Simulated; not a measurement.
**Convergence test for TiO₂ (Pbca, 24 atoms in the cell)**

```
TiO2
1.0
    5.21142     0.00000     0.00000
    0.00000     9.30545     0.00000
    0.00000     0.00000     5.52517
Ti O
8 16
Direct
  0.13791   0.37103   0.40258
  0.86209   0.62897   0.59742
  0.36209   0.62897   0.90258
  0.63791   0.37103   0.09742
  0.63791   0.12897   0.59742
  0.36209   0.87103   0.40258
  0.86209   0.87103   0.09742
  0.13791   0.12897   0.90258
  0.46471   0.26971   0.38999
  0.53529   0.73029   0.61001
  0.03529   0.73029   0.88999
  0.96471   0.26971   0.11001
  0.96471   0.23029   0.61001
  0.03529   0.76971   0.38999
  0.53529   0.76971   0.11001
  0.46471   0.23029   0.88999
  0.81663   0.01048   0.85119
  0.18337   0.98952   0.14881
  0.68337   0.98952   0.35119
  0.31663   0.01048   0.64881
  0.31663   0.48952   0.14881
  0.68337   0.51048   0.85119
  0.18337   0.51048   0.64881
  0.81663   0.48952   0.35119
```

Computed with PBE, PAW files (plane waves).

The starting cell comes from a database of computed structures (which also holds hypothetical and non-ambient phases and stackings), without a prior relaxation at this level. Its lattice was rescaled by a random factor within 2.5 % of one. In the base run, with a pressure of about -4 GPa the cell is away from its equilibrium volume at this level. The program's pressure includes its estimate of the finite-basis (Pulay) stress.

Held fixed: kpoints.mp_grid.grid = 5 3 5; hamiltonian.xc = pbe; hamiltonian.pseudopotentials = {kind: paw} (the program's default PAW files); scf.occupations.method = gaussian; scf.occupations.width = 0.0037 Ry.

ΔF is the free energy per atom less that of the last row (61.7 Ry).

The first pressure column holds the program's estimate of the finite-basis (Pulay) stress, which hides part of the cutoff error; the other is without it.

```json
[
 {"basis.ecutwfc": "12.5 Ry", "ΔF (meV/atom)": "9971.2", "pressure (GPa)": "33.16", "largest force (eV/Å)": "1.218", "gap on the mesh (eV)": "2.503", "pressure at a fixed set of plane waves (GPa)": "-423.27", "plane waves": "1343", "iterations": "9"},
 {"basis.ecutwfc": "15.4 Ry", "ΔF (meV/atom)": "3302.2", "pressure (GPa)": "-8.93", "largest force (eV/Å)": "0.953", "gap on the mesh (eV)": "2.624", "pressure at a fixed set of plane waves (GPa)": "-190.36", "plane waves": "1829", "iterations": "9"},
 {"basis.ecutwfc": "18.4 Ry", "ΔF (meV/atom)": "1078.0", "pressure (GPa)": "-10.27", "largest force (eV/Å)": "0.359", "gap on the mesh (eV)": "2.248", "pressure at a fixed set of plane waves (GPa)": "-82.72", "plane waves": "2411", "iterations": "9"},
 {"basis.ecutwfc": "21.7 Ry", "ΔF (meV/atom)": "?", "pressure (GPa)": "-5.04", "largest force (eV/Å)": "0.263", "gap on the mesh (eV)": "2.208", "pressure at a fixed set of plane waves (GPa)": "-30.60", "plane waves": "3107", "iterations": "9"},
 {"basis.ecutwfc": "24.6 Ry", "ΔF (meV/atom)": "73.2", "pressure (GPa)": "-4.20", "largest force (eV/Å)": "0.232", "gap on the mesh (eV)": "2.205", "pressure at a fixed set of plane waves (GPa)": "-12.58", "plane waves": "3729", "iterations": "9"},
 {"basis.ecutwfc": "27.9 Ry", "ΔF (meV/atom)": "14.0", "pressure (GPa)": "-4.14", "largest force (eV/Å)": "0.222", "gap on the mesh (eV)": "2.208", "pressure at a fixed set of plane waves (GPa)": "-6.03", "plane waves": "4497", "iterations": "9"},
 {"basis.ecutwfc": "30.9 Ry", "ΔF (meV/atom)": "?", "pressure (GPa)": "-4.11", "largest force (eV/Å)": "0.221", "gap on the mesh (eV)": "2.208", "pressure at a fixed set of plane waves (GPa)": "-4.52", "plane waves": "5245", "iterations": "9"},
 {"basis.ecutwfc": "35.6 Ry", "ΔF (meV/atom)": "1.07", "pressure (GPa)": "-4.10", "largest force (eV/Å)": "0.221", "gap on the mesh (eV)": "2.208", "pressure at a fixed set of plane waves (GPa)": "-4.15", "plane waves": "6477", "iterations": "10"},
 {"basis.ecutwfc": "40.1 Ry", "ΔF (meV/atom)": "0.63", "pressure (GPa)": "-4.11", "largest force (eV/Å)": "0.222", "gap on the mesh (eV)": "2.208", "pressure at a fixed set of plane waves (GPa)": "-4.14", "plane waves": "7801", "iterations": "10"},
 {"basis.ecutwfc": "46.3 Ry", "ΔF (meV/atom)": "0.27", "pressure (GPa)": "-4.12", "largest force (eV/Å)": "0.222", "gap on the mesh (eV)": "2.208", "pressure at a fixed set of plane waves (GPa)": "-4.13", "plane waves": "9633", "iterations": "10"},
 {"basis.ecutwfc": "54 Ry", "ΔF (meV/atom)": "0.17", "pressure (GPa)": "-4.12", "largest force (eV/Å)": "0.222", "gap on the mesh (eV)": "2.208", "pressure at a fixed set of plane waves (GPa)": "-4.13", "plane waves": "12095", "iterations": "10"},
 {"basis.ecutwfc": "61.7 Ry", "ΔF (meV/atom)": "0.00", "pressure (GPa)": "-4.12", "largest force (eV/Å)": "0.222", "gap on the mesh (eV)": "2.208", "pressure at a fixed set of plane waves (GPa)": "-4.14", "plane waves": "14749", "iterations": "10"}
]
```

Fill in the missing entries.


- 21.7 Ry, ΔF (meV/atom): 281.3
- 30.9 Ry, ΔF (meV/atom): 3.4

Keys are those of the program.
